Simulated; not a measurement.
Hypothetical rock salt ZnSe, response to strain

The parent structure is ZnSe in the rock salt structure (space group Fm-3m, No. 225; a = 5.271 Å; a hypothetical phase, not in the database extracts checked; relaxed with 0.1 eV smearing). Axes: x, y, z lie along the cube axes.

Strains are applied to the cell and any free atomic positions relax; under biaxial strain the out-of-plane vector relaxes too.

The values are results of PBEsol, without spin-orbit coupling, not measurements.

Notes on the quantities. pressure: mean of the normal stresses, compression positive; energy relative to the base: free energy F.

| change | pressure | energy relative to the base | space group | shortest interatomic distance |
|---|---|---|---|---|
| base | 0.0 GPa | 0 meV/atom | Fm-3m (No. 225) | 263.6 pm |
| biaxial strain +2.03 %, plane normal [001], relaxed out of plane | ? | +6.5 meV/atom | I4/mmm (No. 139) | ? |
| uniaxial strain ε_xx = +0.75 % | ? | +0.4 meV/atom | I4/mmm (No. 139) | 263.6 pm |
| tensor shear ε_xz = +1.95 % | 0.0 GPa | ? | Immm (No. 71) | 263.6 pm |

### Question
Some entries are withheld; estimate them.

### Answer

- biaxial strain +2.03 %, plane normal [001], relaxed out of plane, pressure: -1.8 GPa
- biaxial strain +2.03 %, plane normal [001], relaxed out of plane, shortest interatomic distance: 259.7 pm
- uniaxial strain ε_xx = +0.75 %, pressure: -0.6 GPa
- tensor shear ε_xz = +1.95 %, energy relative to the base: +3.3 meV/atom

No phonon test of stability was made. The base started in Pnma and relaxed to Fm-3m at this level. The final runs are not spin-polarised.
